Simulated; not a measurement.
System: antifluorite Li2Se. Method: HSE06 (plane waves, PAW).

Numerical settings: plane-wave cutoff 500 eV, 6×6×6 k mesh, gaussian smearing 0.02 eV, scalar-relativistic PAW data made under PBE.

Cell (relaxed at this level):

```xyz
3
Lattice="0.0000 2.9846 2.9846 2.9846 0.0000 2.9846 2.9846 2.9846 0.0000" Properties=species:S:1:pos:R:3 pbc="T T T"
Li     1.4923     1.4923     1.4923
Li     4.4769     4.4769     4.4769
Se     0.0000     0.0000     0.0000
```

Q: Give the computed band gap.

A: 
band gap: 3.81 eV (on the SCF k mesh)

Spin–orbit coupling is not included.

Static lattice: no zero-point or thermal effects.

The program is a code for electronic structure.
